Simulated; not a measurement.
Defect: N vacancy in rock-salt TiN, neutral cell. Method: PBE, PAW (plane waves to 420 eV).

Settings: 64 host sites, the relaxed PBE lattice, a 2×2×2 k-point mesh shifted by half a step, smearing 0.10 eV, spin-restricted, no image-charge correction. Energies are static. Forms of the defect that were not tried may lie lower.

Barriers: single points on a 4×4×4 k-point mesh shifted by half a step at the bands' geometries.

Relaxed starting cell (atoms counted from 1):

```yaml
crystal:
  lattice:
    - [8.49380, 0.00000, 0.00000]
    - [0.00000, 8.49380, 0.00000]
    - [0.00000, 0.00000, 8.49380]
  atoms:
    - { symbol: Ti, position: [0.98628, 0.99996, 0.00082] }
    - { symbol: Ti, position: [0.99890, 0.99996, 0.50080] }
    - { symbol: Ti, position: [0.99892, 0.49998, 0.00082] }
    - { symbol: Ti, position: [0.99494, 0.49999, 0.50080] }
    - { symbol: Ti, position: [0.51235, 0.99997, 0.00081] }
    - { symbol: Ti, position: [0.49973, 0.99997, 0.50085] }
    - { symbol: Ti, position: [0.49972, 0.49999, 0.00085] }
    - { symbol: Ti, position: [0.50370, 0.49998, 0.50079] }
    - { symbol: N, position: [0.24932, 0.99998, 0.50081] }
    - { symbol: N, position: [0.24932, 0.49998, 0.00082] }
    - { symbol: N, position: [0.24932, 0.49997, 0.50083] }
    - { symbol: N, position: [0.74932, 0.99998, 0.00082] }
    - { symbol: N, position: [0.74932, 0.99998, 0.50081] }
    - { symbol: N, position: [0.74932, 0.49998, 0.00082] }
    - { symbol: N, position: [0.74931, 0.49999, 0.50082] }
    - { symbol: Ti, position: [0.00352, 0.24579, 0.24663] }
    - { symbol: Ti, position: [0.00349, 0.24578, 0.75501] }
    - { symbol: Ti, position: [0.00347, 0.75416, 0.24662] }
    - { symbol: Ti, position: [0.00352, 0.75417, 0.75503] }
    - { symbol: Ti, position: [0.49512, 0.24581, 0.24662] }
    - { symbol: Ti, position: [0.49514, 0.24579, 0.75502] }
    - { symbol: Ti, position: [0.49516, 0.75415, 0.24665] }
    - { symbol: Ti, position: [0.49511, 0.75416, 0.75500] }
    - { symbol: N, position: [0.24931, 0.24902, 0.24986] }
    - { symbol: N, position: [0.24930, 0.24902, 0.75178] }
    - { symbol: N, position: [0.24932, 0.75093, 0.24987] }
    - { symbol: N, position: [0.24931, 0.75094, 0.75178] }
    - { symbol: N, position: [0.74931, 0.25038, 0.25121] }
    - { symbol: N, position: [0.74931, 0.25038, 0.75043] }
    - { symbol: N, position: [0.74931, 0.74958, 0.25121] }
    - { symbol: N, position: [0.74931, 0.74957, 0.75043] }
    - { symbol: Ti, position: [0.24930, 0.99997, 0.26385] }
    - { symbol: Ti, position: [0.24931, 0.99997, 0.73777] }
    - { symbol: Ti, position: [0.24934, 0.49998, 0.25124] }
    - { symbol: Ti, position: [0.24929, 0.49999, 0.75042] }
    - { symbol: Ti, position: [0.74934, 0.99998, 0.25121] }
    - { symbol: Ti, position: [0.74930, 0.99996, 0.75044] }
    - { symbol: Ti, position: [0.74928, 0.49997, 0.25517] }
    - { symbol: Ti, position: [0.74934, 0.50000, 0.74646] }
    - { symbol: N, position: [0.00027, 0.99997, 0.24987] }
    - { symbol: N, position: [0.00028, 0.99998, 0.75177] }
    - { symbol: N, position: [0.99892, 0.49998, 0.25121] }
    - { symbol: N, position: [0.99891, 0.49997, 0.75042] }
    - { symbol: N, position: [0.49835, 0.99997, 0.24986] }
    - { symbol: N, position: [0.49836, 0.99998, 0.75177] }
    - { symbol: N, position: [0.49971, 0.49998, 0.25121] }
    - { symbol: N, position: [0.49971, 0.49998, 0.75043] }
    - { symbol: Ti, position: [0.24931, 0.26302, 0.00082] }
    - { symbol: Ti, position: [0.24932, 0.25037, 0.50081] }
    - { symbol: Ti, position: [0.24931, 0.73693, 0.00081] }
    - { symbol: Ti, position: [0.24931, 0.74959, 0.50083] }
    - { symbol: Ti, position: [0.74930, 0.25037, 0.00083] }
    - { symbol: Ti, position: [0.74930, 0.25436, 0.50081] }
    - { symbol: Ti, position: [0.74932, 0.74958, 0.00083] }
    - { symbol: Ti, position: [0.74932, 0.74560, 0.50082] }
    - { symbol: N, position: [0.00027, 0.24902, 0.00081] }
    - { symbol: N, position: [0.99890, 0.25037, 0.50082] }
    - { symbol: N, position: [0.00027, 0.75094, 0.00082] }
    - { symbol: N, position: [0.99891, 0.74958, 0.50082] }
    - { symbol: N, position: [0.49836, 0.24901, 0.00082] }
    - { symbol: N, position: [0.49972, 0.25037, 0.50082] }
    - { symbol: N, position: [0.49836, 0.75094, 0.00083] }
    - { symbol: N, position: [0.49972, 0.74959, 0.50082] }
```

End state 1 differs by these moves (Å; atoms that move under 0.08 Å are left out):

```json
[
 {"atom": "1", "element": "Ti", "Δx": "0.15", "Δy": "-0.04", "Δz": "-0.04"},
 {"atom": "4", "element": "Ti", "Δx": "0.07", "Δy": "0.03", "Δz": "0.03"},
 {"atom": "5", "element": "Ti", "Δx": "-0.15", "Δy": "-0.04", "Δz": "-0.04"},
 {"atom": "8", "element": "Ti", "Δx": "-0.07", "Δy": "0.03", "Δz": "0.03"},
 {"atom": "16", "element": "Ti", "Δx": "-0.07", "Δy": "0.03", "Δz": "0.03"},
 {"atom": "19", "element": "Ti", "Δx": "-0.15", "Δy": "-0.04", "Δz": "-0.04"},
 {"atom": "20", "element": "Ti", "Δx": "0.07", "Δy": "0.03", "Δz": "0.03"},
 {"atom": "23", "element": "Ti", "Δx": "0.15", "Δy": "-0.04", "Δz": "-0.04"},
 {"atom": "27", "element": "N", "Δx": "0.00", "Δy": "2.10", "Δz": "2.10"},
 {"atom": "32", "element": "Ti", "Δx": "0.00", "Δy": "0.00", "Δz": "-0.11"},
 {"atom": "33", "element": "Ti", "Δx": "0.00", "Δy": "0.11", "Δz": "0.11"},
 {"atom": "35", "element": "Ti", "Δx": "0.00", "Δy": "-0.11", "Δz": "0.00"},
 {"atom": "48", "element": "Ti", "Δx": "0.00", "Δy": "-0.11", "Δz": "0.00"},
 {"atom": "50", "element": "Ti", "Δx": "0.00", "Δy": "0.11", "Δz": "0.11"},
 {"atom": "51", "element": "Ti", "Δx": "0.00", "Δy": "0.00", "Δz": "-0.11"}
]
```

### Question
What forward and backward barriers to end state 1 does PBE, PAW give?

### Answer
forward 3.47 eV, backward 3.47 eV; at the saddle point atom 27 has neighbours 2 Ti at 1.82, 2 Ti at 2.13 Å. The saddle point's order was not checked, and it lies on a symmetry element of the cell, where a band can be held.
